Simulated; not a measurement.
# BAs under load (space group Imm2): band-edge transport data

Input:

```xyz
2
Lattice="0.0246 2.3741 2.3364 2.3741 0.0246 2.3364 2.3987 2.3987 0.0000" Properties=species:S:1:pos:R:3 pbc="T T T"
B      0.0000     0.0000     0.0052
As     1.1993     1.1993     1.1630
```

The numbers are results of r2SCAN with spin-orbit coupling, rigid bands (plane waves, PAW), not measurements. Condition of this run: biaxial stress in (110) of 6.4 GPa (compression positive) (the target of the relaxation). How the cell was made: cell and atoms relaxed with PBEsol, then loaded as said.

The band gap is 1.00 eV and the electron conductivity mass (300 K, dilute) is 0.22 (x), 0.22 (y), 1.53 (z) mₑ. The hole conductivity mass (300 K, dilute) is 0.29 (x), 0.29 (y), 0.34 (z) mₑ and the effective density of states N_c (300 K) is 1.4e19 cm⁻³. The effective density of states N_v (300 K) is 3.9e18 cm⁻³, the density-of-states mass, electrons is 0.68 mₑ and the density-of-states mass, holes is 0.29 mₑ. The Seebeck coefficient, n-type 1e19 cm⁻³, 300 K is -245 μV/K and the Seebeck coefficient, p-type 1e19 cm⁻³, 300 K is 188 μV/K.

The masses along x, y and z come from the diagonal of the conductivity tensor. Under this load x and y are not principal axes: the tensor also has an xy term, so equal x and y masses do not mean that the xy plane is isotropic.

Rigid bands; masses and Seebeck coefficients take one relaxation time τ for all states and one kind of carrier; polarons and phonon drag are left out. Geometry: cell and atoms relaxed with PBEsol.
